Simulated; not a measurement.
The starting structures come from a database of crystals and need not be the phases stable at ambient conditions.

Input:

```yaml
crystal:
  lattice:
    - [2.95072, 0.00000, 0.00000]
    - [0.00000, 2.95072, 0.00000]
    - [0.00000, 0.00000, 3.45371]
  atoms:
    - { symbol: Mn, position: [0.00000, 0.00000, 0.00000] }
    - { symbol: Pt, position: [0.50000, 0.50000, 0.50000] }
```

Space group of this cell: P4/mmm. The cell is taken as given; by PBEsol its mean pressure is -6.8 GPa.

Signs of the converged moments (0: under 0.4 μB), in the order of the atoms: + +. This is a ferromagnetic state, the only order of the Mn moments that a cell with one Mn atom can hold; real MnPt is an antiferromagnet, so the anisotropy below isn't that of its ground state.

Level of theory: PBEsol with self-consistent spin-orbit coupling (plane waves, PAW).

Varied: the period of the mesh. Costs are rough processor-time ratios of whole runs on one shared host; the tightest setting serves as the reference and is not exact either. The collinear order is imposed.

| setting | rough cost against the tightest | anisotropy energy E(a) − E(c) a cell (meV) |
|---|---|---|
| 8×8×8 | about 1/9 | 2.17 |
| 12×12×10 | about 1/4 | 2.25 |
| 14×14×12 | about 1/3 | 1.89 |
| 18×18×16 | within a factor of 2 | 1.83 |
| 22×22×20 | 1 | 1.66 |

Read from the table: has the anisotropy energy settled with the mesh, and what can be said of its sign?

It has not settled: the last refinement, from 18×18×16 to 22×22×20, still changes it by 0.17 meV, more than the refinement before, so 1.66 meV is not a converged value. The sign is the same on all five meshes: c is the easy axis of this ferromagnetic state.
